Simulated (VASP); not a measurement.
# LiH: energy against strain

LiH (rock salt, Fm-3m, 7.990 Å³/atom and stress up to 0.01 GPa in the relaxed cell, cube axes along x, y and z) under an equal strain ε along x and y, with z held. PBE in VASP (plane waves, PAW), 600 eV, 14×14×14 Γ-centred mesh, Gaussian smearing 0.05 eV; ions are relaxed, or left where forces stay under 0.02 eV/Å, within the symmetry of each cell. Against the start cell, which lies near the measured one, the relaxed cell differs by -5.9 % in volume; the values below rest on it.

Here s stands for strain and y for E less E0.

```csv
strain (%),E less E0 (meV/atom)
-3.00,?
-1.50,1.47
-1.00,0.71
-0.50,0.23
0.00,0.00
0.50,0.00
1.00,0.25
1.50,0.71
```

Taking a parabola for y over the 7 complete rows: Least squares gives y = -0.005 - 0.2450·s + 0.4862·s². Residuals (row less fit): 0.014, -0.016, -0.009, 0.005, 0.006, 0.014, -0.011; standard error 0.015 (degrees of freedom: 4). The linear term mostly reflects Pulay stress: with a finite basis the computed stress is slightly off, so the cell relaxed to near-zero computed stress is a little too small, and the energies at fixed cutoff have their minimum at a small positive strain. Twice the quadratic coefficient over the volume, 2 × 0.4862 meV × 10⁴ × 0.1602 / 7.990 Å³, is the elastic constants 2(C11 + C12) = 195 ± 3 GPa (± standard error of the fit, which holds the terms cut off).

Problem. Predict the withheld y at s = -3.00 from the fit, and compare with the calculation.

Solution. y = -0.005 - 0.2450 × (-3.0) + 0.4862 × (-3.0)² = 5.106 meV/atom. The calculation gives 5.44 meV/atom, 0.334 meV/atom above the prediction (6.1 % of the range of y in the table). The row lies outside the fitted rows, so this is an extrapolation. From the scatter of the fitted rows alone, a prediction at this place has a standard error of 0.058 meV/atom, so the miss is 5.8 times that.

A polynomial of degree 3 through the 12 other runs of the series gives 5.43 there, so most of the miss is curvature that the fit leaves out. Rows are the converged runs of the series near zero and its far end, less any whose ions stayed unrelaxed beside relaxed ones; series whose fitted rows scatter by over a few per cent of the range, as at a crossing or softening among them, aren't shown in this form. Most that stay on the fit to the last digits aren't either.
